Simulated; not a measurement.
```xyz
14
Lattice="4.2097 0.0000 0.0000 -2.1049 3.6457 0.0000 0.0000 0.0000 24.1277" Properties=species:S:1:pos:R:3 pbc="T T T"
In     0.0000     0.0000     0.0037
P      0.0000     0.0000     2.5905
In     0.0000     4.8610     3.4505
P      0.0000     4.8610     6.0305
In     0.0000     2.4305     6.8919
P      0.0000     2.4305     9.4717
In     0.0000     0.0000    10.3375
P      0.0000     0.0000    12.9243
In     0.0000     2.4305    13.7888
P      0.0000     2.4305    16.3755
In     0.0000     0.0000    17.2354
P      0.0000     0.0000    19.8145
In     0.0000     4.8610    20.6801
P      0.0000     4.8610    23.2669
```

Method: PBE (plane waves to 420 eV, PAW). Scalar-relativistic, without spin–orbit coupling; PBE gaps are too small against experiment. Its k-point mesh 9×9×2, Fermi–Dirac width 0.01 eV.

Task: Which polytype is this, and how does it compare with the cubic form?

Result: InP 7H (hcchhch), stacking ACBABAC, hexagonality 57 %, space group P3m1 (a stacking that need not occur in nature); +3.1 meV/atom against 3C, layer spacing over a = 0.8188 (ideal 0.8165).
